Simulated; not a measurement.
The reference is KNbO₃ in the cubic perovskite structure (space group Pm-3m, No. 221; a = 4.026 Å).

One thing is altered: a hydrostatic pressure of 9 GPa.

Method: PBE/PAW, spin-orbit coupling left out.

Base, band edges from the VBM (valence, conduction): M -0.04, 4.10; R 0.00, 5.22; X -0.85, 1.64; Γ -0.65, 1.53 eV.

### Question
Give the band edges at the high-symmetry points of the new zone, measured from its valence-band maximum.

### Answer
```csv
point,valence edge (eV),conduction edge (eV)
Γ,-0.64,1.62
X,-0.84,1.75
M,-0.04,4.38
R,0.00,5.59
```

The gap is 1.62 eV, indirect, R → Γ.

Load acts through the strain it causes; cell and atoms are relaxed under it. No phonon test of stability was made. No other phases were tried under pressure. Many cubic perovskites are stable only at high temperature; tilts and polar distortions were not tested. This is not the structure that KNbO3 has at room temperature and ambient pressure.
